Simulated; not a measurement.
Here is the system:

Host crystal: monolayer 1H MoS2, with a band gap (PBE, scalar-relativistic without spin-orbit coupling).

End structure of NH3 on monolayer 1H MoS2, one in a 3x3 cell, started at the site 'hollow S-S-S':

```yaml
crystal:
  lattice:
    - [9.55396, 0.00000, 0.00000]
    - [-4.77698, 8.27397, 0.00000]
    - [0.00000, 0.00000, 22.50000]
  atoms:
    - { symbol: Mo, position: [0.11105, 0.22209, 0.50011] }
    - { symbol: Mo, position: [0.11112, 0.55557, 0.50001] }
    - { symbol: Mo, position: [0.11105, 0.88896, 0.50011] }
    - { symbol: Mo, position: [0.44438, 0.22219, 0.49982] }
    - { symbol: Mo, position: [0.44444, 0.55556, 0.50000] }
    - { symbol: Mo, position: [0.44444, 0.88888, 0.50001] }
    - { symbol: Mo, position: [0.77781, 0.22219, 0.49982] }
    - { symbol: Mo, position: [0.77782, 0.55562, 0.49982] }
    - { symbol: Mo, position: [0.77791, 0.88896, 0.50011] }
    - { symbol: S, position: [0.22262, 0.11131, 0.56948] }
    - { symbol: S, position: [0.22223, 0.44445, 0.56950] }
    - { symbol: S, position: [0.22222, 0.77778, 0.56951] }
    - { symbol: S, position: [0.55564, 0.11130, 0.56934] }
    - { symbol: S, position: [0.55565, 0.44436, 0.56933] }
    - { symbol: S, position: [0.55555, 0.77777, 0.56950] }
    - { symbol: S, position: [0.88870, 0.11131, 0.56947] }
    - { symbol: S, position: [0.88871, 0.44435, 0.56934] }
    - { symbol: S, position: [0.88869, 0.77739, 0.56947] }
    - { symbol: S, position: [0.22193, 0.11096, 0.43052] }
    - { symbol: S, position: [0.22215, 0.44432, 0.43060] }
    - { symbol: S, position: [0.22216, 0.77784, 0.43060] }
    - { symbol: S, position: [0.55544, 0.11087, 0.43042] }
    - { symbol: S, position: [0.55545, 0.44456, 0.43042] }
    - { symbol: S, position: [0.55568, 0.77785, 0.43060] }
    - { symbol: S, position: [0.88903, 0.11097, 0.43052] }
    - { symbol: S, position: [0.88913, 0.44456, 0.43042] }
    - { symbol: S, position: [0.88904, 0.77807, 0.43052] }
    - { symbol: N, position: [0.99993, 0.00011, 0.71207] }
    - { symbol: H, position: [0.08246, 0.97336, 0.72957] }
    - { symbol: H, position: [0.02646, 0.10975, 0.72914] }
    - { symbol: H, position: [0.89007, 0.91736, 0.72908] }
```

Slab: 31 atoms; k 2x2x1, smearing 0.01 eV, dipole-corrected; single point; no symmetry held, on the structure that PBE left; no spin, no spin-orbit, no U, no dispersion correction. At the end no host atom lies within bonding distance. In PBE it is, or lies within 0.03 eV of, the lowest of the starts that converged; the order may differ at this level.

A negative adsorption energy means that the adsorbate is more stable on the surface than in its reference.

Give the adsorption energy against NH3(g) at the same level at the level r2SCAN, at the PBE geometry.

-0.051 eV

Estimate the change of the step from the bottom to the top vacuum level, against the clean slab that r2SCAN, at the PBE geometry returns for this input.

-0.75 eV
